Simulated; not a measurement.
## F on the 1x1 (10-10) surface of wurtzite ZnO (cut with top plane O + Zn), one in a 2x1 cell, started at the site 'over O at depth 0.9 Å'

Level of theory: r2SCAN, at the PBE geometry and the start's symmetry (plane waves to 500 eV, PAW).

Set-up: 33 atoms, 9.4 Å thick at the start under the adsorbate (thin: gaps and levels are the slab's own); mesh 3x4x1; 0.01 eV smearing; dipole correction on; single point; on the structure that PBE left under its start's symmetry; spin-polarised, ending with about 0.7 μB a cell, a value that depends on the mesh; orders that need a larger cell were not tried, no spin-orbit, no U, no dispersion correction. The slab shows no gap on its mesh. The program's check for a lower electronic state was not made. At the end it is bonded to 2 Zn. In PBE it is, or lies within 0.03 eV of, the lowest of the starts that converged; the order may differ at this level.

```
Quantity                                                                                                                  Value
--------------------------------------------------------------------------------------  ---------------------------------------
adsorption energy against ½ F2(g) at the same level                                                                    -1.64 eV
work function of the top face                                                                                           7.56 eV
change of the step from the bottom to the top vacuum level, against the clean slab                                      1.57 eV
height of the binding atom over the mean of the host atoms within 0.3 Å of the top one                                  1.441 Å
nearest host atoms of the binding atom                                                  Zn at 2.02 Å, Zn at 2.02 Å, O at 2.57 Å
cost                                                                                     about 11 core-minutes (a rough figure)
```

A negative adsorption energy means that the adsorbate is more stable on the surface than in its reference.
